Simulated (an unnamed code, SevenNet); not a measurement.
**ScCl3 (R-3, No. 148): properties by level of theory**

```json
[
 {"level (code)": "SevenNet-0 (SevenNet)", "lattice parameter a (Å)": "6.493", "c axis length (Å)": "22.493"},
 {"level (code)": "PBE (unnamed code)", "lattice parameter a (Å)": "6.489", "c axis length (Å)": "20.348"},
 {"level (code)": "r²SCAN+rVV10 (unnamed code)", "lattice parameter a (Å)": "6.347", "c axis length (Å)": "17.581"}
]
```

Caveats: the cell moved over 20 % in volume from its start (SevenNet-0). The unnamed code's density-functional and Hartree–Fock values are scalar-relativistic unless marked +SOC, with PAW data made under PBE.

Computed values are for the static lattice.

The unnamed code is a quantum-chemistry and plane-wave program.
